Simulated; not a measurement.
System: fluorite HgF2. Method: HSE06 (plane waves, PAW).

Numerical settings: plane-wave cutoff 460 eV, 8×8×8 k mesh, Fermi–Dirac smearing 0.01 eV, scalar-relativistic PAW data made under PBE.

Cell (measured lattice):

Space group Fm-3m (No. 225); a = b = c = 5.540 Å, α = β = γ = 90.00°

```
atom  site  symmetry       x       y       z
----  ----  --------  ------  ------  ------
Hg      4a      m-3m  0.0000  0.0000  0.0000
F       8c      -43m  0.2500  0.2500  0.2500
```
(The calculation used a cell of 3 atoms; values per cell refer to that cell.)

Give the computed band gap.


band gap: 2.90 eV (on the SCF k mesh)

Note: cell and atoms aren't relaxed at this level (pressure 1.4 GPa).

Spin–orbit coupling is not included.

Static lattice: no zero-point or thermal effects.

The result took very roughly 100 core-seconds.
